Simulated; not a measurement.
```xyz
8
Lattice="2.7784 0.0000 0.0000 -1.3892 2.4061 0.0000 0.0000 0.0000 18.1104" Properties=species:S:1:pos:R:3 pbc="T T T"
Zn     0.0000     0.0000    -0.0073
Zn     0.0000     1.6041     2.2544
Zn     0.0000     3.2082     4.5237
Zn     0.0000     0.0000     6.7909
Zn     0.0000     1.6041     9.0557
Zn     0.0000     3.2082    11.3230
Zn     0.0000     0.0000    13.5922
Zn     0.0000     1.6041    15.8540
```

Calculation: PBE (plane waves to 420 eV, PAW). Spin–orbit coupling is left out. Its k-point mesh 27×27×6, Fermi–Dirac width 0.1 eV.

This stack holds a planar fault. Which, and at what energy?

1 × intrinsic fault in 3C of Zn (in a parent form that need not be the stable one), layers hcccccch; about -75 mJ/m² each.
